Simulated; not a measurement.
MgTe in the zinc blende type, held in plane at the (001) lattices named and relaxed along the normal at PBE; tensile side. Left out are strains over 5 %, unequal in-plane strains and gaps under 0.1 eV.

Values marked by level come from PBE (plane waves to 420 eV, PAW); HSE06 (plane waves to 420 eV, PAW). Geometries and values that name no level are of the first. Spin–orbit coupling is left out; with elements this heavy it can move edges by tenths of an eV. HSE06 ran on meshes of its own (4×4×3); its edges and gaps are taken over the mesh and over extra points off it, mostly where PBE has its edges.

```tsv
in-plane lattice of	in-plane strain (%)	HSE06 gap (eV)
CdTe	1.660	3.05
InSb	2.020	3.02
CdTe +1 %	2.680	2.97
MgTe +3 %	3.000	withheld
CdTe +2 %	3.700	2.90
```

Problem. Fit y = a + b x to the rows shown by least squares, with x the second column and y the third, and predict the withheld row.

Solution. The fit gives a = 3.169 and b = -0.0731, with a root-mean-square miss of 0.002 on the rows shown. At x = 3.000 it predicts 2.95; the run gives 2.95, a miss of 0.00.
